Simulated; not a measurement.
Starting geometry of a relaxation of a model of amorphous Ti₂₀O₃₈, as a machine-learned potential (CHGNet) left it. It is a model cell: composition and starting density were chosen by hand, and all elements were melted together. Formal charges leave 4 electrons over.

```xyz
58
Lattice="8.7507 0.0000 0.0000 0.0000 8.7507 0.0000 0.0000 0.0000 8.7507" Properties=species:S:1:pos:R:3 pbc="T T T"
Ti     6.9959     3.6461     1.9825
Ti     3.3183     2.4930     6.5246
Ti     4.6817     0.1730     5.2953
Ti     4.7864     5.5898     6.3309
Ti     2.2490     0.0798     2.4687
Ti     7.1740     0.3821     2.5440
Ti     7.0378     8.6542     8.1568
Ti     5.9439     6.5235     3.5071
Ti     4.4077     1.7269     0.9193
Ti     6.4107     3.1768     4.8880
Ti     0.9434     4.3803     4.8748
Ti     3.5857     6.7801     0.5029
Ti     8.1341     7.3098     5.4912
Ti     7.5075     5.0386     7.7252
Ti     1.8086     4.8154     8.0628
Ti     2.2295     7.7443     6.0517
Ti     0.9130     2.0471     0.9405
Ti     0.3710     1.8492     6.6000
Ti     3.7670     4.5908     2.6258
Ti     8.6811     6.5302     1.8082
O      1.7027     2.7421     8.0244
O      6.3791     6.5592     5.3257
O      6.2199     4.3374     6.4714
O      4.9307     3.2374     1.9751
O      4.6818     2.1657     5.2139
O      0.2273     4.3353     6.8141
O      1.6848     7.0988     1.9136
O      1.6261     2.6241     5.3922
O      0.9591     6.3354     5.2664
O      3.6376     8.6012     0.9921
O      5.5922     8.4793     3.5953
O      7.4865     2.1150     5.9504
O      6.8393     3.8457     0.1789
O      0.3986     0.7189     2.2990
O      8.0334     4.1649     4.2670
O      4.9641     6.2873     8.0453
O      7.7238     6.9867     7.3835
O      6.8427     2.1188     3.2602
O      7.0246     5.4699     2.3266
O      6.1486     0.9381     0.9222
O      0.2659     5.4448     0.3226
O      5.8618     0.0973     6.7423
O      3.2008     4.5023     6.5454
O      4.3525     2.4238     8.0698
O      7.5192     7.7367     1.0778
O      3.9093     7.0433     5.4692
O      3.0939     0.5776     6.6103
O      2.7827     0.0174     4.1418
O      2.6112     1.9264     1.7932
O      7.8985     7.4882     3.5392
O      8.5295     1.0972     8.3148
O      0.4994     0.0591     5.9155
O      5.0871     4.7485     4.1455
O      2.2714     6.7798     7.7292
O      0.0833     3.3305     1.7748
O      2.2146     4.5248     3.5410
O      4.4178     6.3263     2.2712
O      2.9609     4.8794     0.7813
```

The numbers are results of PBE, scalar-relativistic without spin-orbit coupling (plane waves to 420 eV, PAW), not measurements. Sampling: one k-point at (1/4, 1/4, 1/4); Fermi-Dirac width 0.02 eV; no spin polarisation. One k-point is coarse where levels lie close to the Fermi energy, as here: forces can move by some tenths of an eV/Å on a denser mesh. The cell may change its volume and shape.

Cut-offs for bonds: Ti-Ti 3.12 Å, Ti-O 2.34 Å, O-O 1.58 Å. Two cations that share two anions don't count as bonded, nor two that share one unless they lie closer than Ti-Ti 3.04 Å.

Problem. What does the relaxation do?

Solution. The energy falls by 20 meV/atom in 21 steps, and the largest force component goes from 0.63 to 0.016 eV/Å. The calculation finished and met its thresholds. The volume changes by +3.2 %, to 691.2 Å³ (the energy change holds a step of up to some meV/atom where a fresh plane-wave basis is taken at the new cell). Stress components of up to 0.1 GPa stay. Mean coordination at one set of cut-offs (metal atoms count anions alone where O, N, F or Cl are present): Ti 5.35 to 5.30, O 2.82 to 2.79. A later run seeded with moments kept them and lay lower, so this end isn't the lowest state found.

Problem. Which 12 atoms move most, and how (Å, apart from the cell's own change and a common shift)?

Solution. 
```tsv
atom	dx	dy	dz
Ti10	0.23	-0.24	0.19
O53	-0.22	0.25	-0.06
Ti18	0.21	-0.25	0.02
O48	0.21	0.20	-0.16
O33	-0.13	0.23	0.00
Ti16	0.01	-0.12	0.23
O32	0.22	-0.12	0.03
O55	-0.17	-0.09	-0.16
O47	-0.21	0.08	0.00
O39	0.13	-0.05	0.17
O49	-0.06	-0.10	-0.18
Ti3	-0.19	0.07	0.06
```
